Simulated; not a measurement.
Consider this model of amorphous IGZO (In₁₂Ga₁₂Zn₁₂O₄₉).

```xyz
85
Lattice="10.8877 0.0328 0.5193 0.0328 10.0879 -0.5269 0.5193 -0.5269 10.3097" Properties=species:S:1:pos:R:3 pbc="T T T"
In     8.1009     1.0313     6.6305
In     3.1643     0.7326     1.5224
In     0.1179     1.7685     0.1326
In    11.3108     4.3865     9.7471
In     1.5208     7.4778     1.8057
In     2.3809     7.0695     8.0021
In     4.1679     2.8147     3.8451
In     9.8561     4.0212     2.6208
In    10.1814     7.8529    10.3310
In     5.0979     9.0749     6.5100
In     7.5765     3.7018     8.2748
In     6.7605     4.6916     3.9960
Ga     3.7378     6.5875     4.5393
Ga     1.1283     2.6225     3.9939
Ga    11.0592     9.3316     7.9232
Ga     6.5058     9.9114     0.6062
Ga    10.1310     4.3229     6.3668
Ga     7.7002     6.0793    10.0621
Ga     5.9146     6.4144     7.0315
Ga     2.4750     4.3604     6.6059
Ga     4.7228     7.3584     9.9564
Ga     7.6922     2.9651     0.8506
Ga     5.0494     1.9454     6.5517
Ga     9.6068     6.5519     4.4250
Zn     8.5973     9.1369     3.0074
Zn     2.2395     4.6206     2.2247
Zn     5.0287     4.7835     0.9551
Zn    10.3254     9.6557     5.0196
Zn     8.6144     7.8113     6.6295
Zn     2.3889     9.7946     4.6578
Zn     7.2660     1.5795     3.8248
Zn     2.6023     0.8030     8.4622
Zn     3.4481     3.4730     9.1260
Zn     0.3936     0.2171     2.7303
Zn     5.6646     1.3451     9.5665
Zn     5.0962    -0.1340     4.1614
O      9.0062     2.9777     7.0209
O      2.3585     0.0204    10.3033
O      9.2073     5.9359     6.1580
O      4.7837     9.6222    -0.0533
O      0.5405     7.0138     3.7243
O      1.8602     9.5825     6.7208
O      2.4630     3.6828     4.8540
O      7.5397     8.4723    -0.0532
O      7.4254     3.9486    10.3686
O     11.2451     7.5389     8.5078
O      8.8958     0.8299     4.6952
O      9.6075     5.7731    10.1040
O      6.6061     1.9836     7.8646
O      4.0904     3.4601     7.2197
O      6.8205     1.4555     0.2534
O      0.6024     5.2631     1.2517
O      4.5150     7.3305     8.0042
O     10.3346    -0.1949    10.0993
O      0.5887     4.2080     7.0441
O      6.8067     8.0501     7.0586
O      7.0874     5.6459     8.2252
O      9.5022     3.4107     0.4920
O      0.8171     0.9366     4.6943
O      4.1060     3.3025     0.1088
O      5.0702     4.4688     2.8430
O      3.8083     1.1719     5.2842
O      6.2413     0.3073     5.8516
O      4.8258     1.1687     2.6663
O      8.5361     5.6022     3.2622
O      1.6593     2.4644     9.0671
O     10.6601     3.9739     4.6134
O      8.7870     8.1723     4.6357
O     10.3184     8.7207     1.9994
O      2.7631     6.1769     6.0730
O      6.9386     9.8220     2.4144
O      6.1544     2.8761     5.0077
O      4.1132     8.4659     4.6932
O     10.7071     2.0116     2.6909
O      9.5226     9.6145     6.8797
O      7.8087     3.0835     2.6926
O      5.3745     6.6689     0.4185
O      0.7766     8.1583     4.6444
O      2.3876     7.7291    -0.0989
O      5.5156     5.9487     5.2787
O      2.3786     2.7019     2.4945
O      2.3805     5.0421     8.6125
O      3.0450     6.2889     2.8194
O      2.2097     9.4514     2.3529
O      4.4802     0.6562     8.1077
```

Level of theory: PBE, scalar-relativistic without spin-orbit coupling (plane waves to 420 eV, PAW). The usual formal charges leave 2 holes over, so the level spacing at the Fermi energy parts defect or band states and needn't be the band gap.

The cell was melted and quenched by ab initio molecular dynamics and then relaxed. The hot cell started wider than the set density and was brought back towards it in steps. It is a model cell: composition and starting density were chosen by hand, and all elements were melted together. No dispersion term was used. Its density started from a set value of 5.58 and ended at 5.58 g/cm³. Cooling (nominally 1100 K/ps over its main leg) ran many orders faster than in experiment, which tends to leave more defects and strain. A cell of this size samples the disorder only roughly. The volume was held where the preparation left it and the shape relaxed, at a PBE pressure of 3.0 GPa. Stress components on the final sampling reach 3.1 GPa.

Bonds are counted up to In-In 3.12 Å, In-Ga 2.90 Å, In-Zn 2.90 Å, In-O 2.62 Å, Ga-Ga 2.68 Å, Ga-Zn 2.68 Å, Ga-O 2.44 Å, Zn-Zn 2.68 Å, Zn-O 2.44 Å, O-O 1.58 Å. Two cations that share two anions don't count as bonded, nor two that share one unless they lie closer than In-In 3.04 Å, In-Ga 2.82 Å, In-Zn 2.82 Å, Ga-Ga 2.61 Å, Ga-Zn 2.61 Å, Zn-Zn 2.61 Å.

Give the coordination numbers, mean bond lengths and angles.


| Item | Value |
|---|---|
| Mean coordination of In by anions | 5.25 (1 with 4, 7 with 5, 4 with 6) |
| Mean coordination of Ga by anions | 4.42 (8 with 4, 3 with 5, 1 with 6) |
| Mean coordination of Zn by anions | 4.25 (1 with 3, 8 with 4, 2 with 5, 1 with 6); 2 close contacts or bonds to cations besides |
| Mean coordination of O | 3.45 (27 with 3, 22 with 4) |
| Mean In-O bond | 2.175 Å (spread 0.098 Å, 63 counted) |
| Mean Ga-O bond | 1.923 Å (spread 0.101 Å, 53 counted) |
| Mean Zn-O bond | 2.032 Å (spread 0.097 Å, 51 counted) |
| Mean Zn-Zn close contact | 2.592 Å (spread 0.000 Å, 1 counted) |
| Bond angle at In | mean 105.3°, spread 27.8° |
| Bond angle at Ga | mean 107.3°, spread 21.3° |
| Bond angle at Zn | mean 106.0°, spread 24.6° |
| Bond angle at O | mean 110.7°, spread 18.8° |

List the pairs of like atoms that count as bonded by the rules above.

Zn28-Zn34 (2.59 Å), O41-O78 (1.49 Å).
